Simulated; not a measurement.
# Cubic perovskite TlCdF3: cohesive energy by level of theory

No measured value is used here.

```csv
level (code),value (eV/atom),cell (Å³/atom)
LDA,(withheld),16.13
PBE,3.26,18.09
PBEsol,(withheld),17.02
r²SCAN,3.41,17.14
HSE06,3.14,17.61
PBE0,3.15,17.56
```

**Question.** Some entries are withheld; supply them.

**Answer.** 
- LDA, value (eV/atom): 3.99
- PBEsol, value (eV/atom): 3.50

Density-functional levels without +SOC have no spin–orbit coupling, which shifts binding energies of heavy elements. LDA, PBE, PBEsol, r²SCAN, HSE06, PBE0: the relaxation could not lower the start's symmetry, so the cell can be a saddle point above a distorted one. Each level is taken at its own relaxed cell. Cutoffs and k meshes differ between the levels. The program's density-functional and Hartree–Fock values are scalar-relativistic unless marked +SOC, with PAW data made under PBE.
